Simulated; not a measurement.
The parent structure is Si in the diamond structure (space group Fd-3m, No. 227; a = 5.4703 Å). Axes: x, y, z lie along the cube axes.

Calculations: PBE (PAW; 420 eV plane waves; spin-orbit coupling left out).

Now apply this change: the cell is compressed by 2.00 % along z with no lateral relaxation; the atoms relax in the strained cell.

Problem. Predict the stress tensor and what it implies for the stiffness.

Solution. Stress of the strained cell less that of the base (GPa, compression positive):
```
   1.23    0.00    0.00
   0.00    1.23    0.00
   0.00    0.00    3.11
```

Then −Δσ_ii/ε with ε = -0.0200 gives secant stiffness values (nonlinear terms included at this strain): C33 ≈ 156 GPa, C13 ≈ 62 GPa and C23 ≈ 62 GPa.

No phonon test of stability was made.
